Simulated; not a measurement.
Response to strain in Be2C

The reference is Be₂C (space group Fm-3m, No. 225; a = 4.311 Å). Axes: x, y, z lie along the cube axes.

Strains are applied to the cell and any free atomic positions relax; under biaxial strain the out-of-plane vector relaxes too.

Computed with PBEsol, PAW, 420 eV (scalar-relativistic without spin-orbit coupling).

```json
[
 {"biaxial strain, plane normal [111], relaxed out of plane (%)": "0", "out-of-plane strain (%)": "0.00"},
 {"biaxial strain, plane normal [111], relaxed out of plane (%)": "0.42", "out-of-plane strain (%)": "-0.11"},
 {"biaxial strain, plane normal [111], relaxed out of plane (%)": "0.83", "out-of-plane strain (%)": "-0.22"},
 {"biaxial strain, plane normal [111], relaxed out of plane (%)": "1.25", "out-of-plane strain (%)": "?"},
 {"biaxial strain, plane normal [111], relaxed out of plane (%)": "1.67", "out-of-plane strain (%)": "-0.42"},
 {"biaxial strain, plane normal [111], relaxed out of plane (%)": "2.08", "out-of-plane strain (%)": "-0.52"},
 {"biaxial strain, plane normal [111], relaxed out of plane (%)": "2.5", "out-of-plane strain (%)": "-0.62"}
]
```

### Question
Fit ε⊥ = −νε + γε² (strains in %) to the rows shown and predict the withheld row.

### Answer
Least squares on the printed values gives ν = 0.27 (the biaxial Poisson response) and γ = 0.008 (largest residual 0.00 %); this predicts -0.32 %, and the run gives -0.32 %, in agreement.

No phonon test of stability was made.
